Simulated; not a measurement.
Seebeck coefficient (μV/K, mean over directions) of p-type CsSrF₃ (Pm-3m) against carrier density, the program with PBEsol, rigid bands. Computed gap 6.30 eV; densities at which minority carriers matter at this gap, or further valleys turn the trend, are left out. Conductivity mass 1.90 mₑ (harmonic mean over directions), N_v = 3.5e21 cm⁻³ at 300 K.

```csv
hole density,300 K,500 K
1e16 cm⁻³,1265,1299
1e17 cm⁻³,1067,1100
1e18 cm⁻³,868,(withheld)
3e18 cm⁻³,774,807
1e19 cm⁻³,(withheld),703
3e19 cm⁻³,575,609
1e20 cm⁻³,471,505
3e20 cm⁻³,377,410
1e21 cm⁻³,(withheld),306
```

Problem. Fill in the missing entries.

Solution. 
- 1e18 cm⁻³, 500 K: 902
- 1e19 cm⁻³, 300 K: 670
- 1e21 cm⁻³, 300 K: 272

Rigid bands with a gap fixed in temperature, one relaxation time for all states, no polarons or phonon drag, and whether or not such doping can be reached. Spin-orbit coupling is left out; where it splits the top of the valence band, N_v and the p-type Seebeck coefficient come out somewhat high without it.

Computed structure with no diffraction record at hand here (it may be known, metastable or hypothetical): CsSrF3 (Pm-3m).
